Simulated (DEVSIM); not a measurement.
Device: illuminated In0.49Ga0.51P p-on-n cell, one wavelength, at 300 K.

| layer (left to right) | material | thickness (μm) | Nd (cm⁻³) | Na (cm⁻³) | τn (s) | τp (s) | absorption coefficient (cm⁻¹) |
|---|---|---|---|---|---|---|---|
| 1 | In0.49Ga0.51P | 0.710 | - | 1.8e18 | 1.2e-11 | 5e-10 | 13000 |
| 2 | In0.49Ga0.51P | 2.70 | 2.4e17 | - | 1.2e-9 | 1.2e-9 | 13000 |

Left contact: ohmic, minority electron recombination velocity 7e5 cm/s. Right contact: ohmic, minority hole recombination velocity 1e6 cm/s. Voltage is applied to the left contact. Recombination: SRH at mid-gap, radiative, Auger. Light enters at the left, 1.1e17 photons cm⁻² s⁻¹, one pass, no reflection. Mobility is μmin + (μ − μmin)/(1 + (N/Nref)^α).

Constants are typed, rounded textbook-type inputs, not results; the design itself was drawn at random and stands for no fabricated device. Values at 300 K; Nc and Nv go as T^1.5, mobilities as T to minus their exponent, the gap by Varshni's rule with the affinity fixed.

```csv
parameter,In0.49Ga0.51P
gap (eV),1.89
affinity (eV),4
permittivity,11.8
Nc (cm⁻³),9e17
Nv (cm⁻³),1.3e19
μn (cm²/Vs),1500
μp (cm²/Vs),80
"μn,min",400
"μp,min",15
"Nref,n",2e16
"Nref,p",1.5e17
αn,0.7
αp,0.8
T exponent of μn,1.66
T exponent of μp,2
B (cm³/s),1e-10
Cn (cm⁶/s),3e-30
Cp (cm⁶/s),3e-30
Varshni α (eV/K),0.0005
Varshni β (K),250
```

DEVSIM, 1D drift-diffusion, Boltzmann statistics, complete ionisation; no tunnelling, impact ionisation, image-force lowering or self-heating.

Base results: potential step across the device at zero bias (V) 1.805; open-circuit voltage (V) 1.329; dark forward voltage at 1 A/cm² (V) 1.518; dark forward voltage at 100 A/cm² (V) 1.646.

Problem. What follows from this one change: photon flux 1.1e+17 → 3.3e+16 cm^-2 s^-1?

Solution. potential step across the device at zero bias little changed (1.805 V); open-circuit voltage 1.329 → 1.277 V; dark forward voltage at 1 A/cm² little changed (1.518 V); dark forward voltage at 100 A/cm² little changed (1.646 V).

Problem. What follows from this one change: thickness of layer 1 0.71 → 0.43 μm?

Solution. potential step across the device at zero bias little changed (1.805 V); open-circuit voltage 1.329 → 1.344 V; dark forward voltage at 1 A/cm² little changed (1.518 V); dark forward voltage at 100 A/cm² little changed (1.645 V).
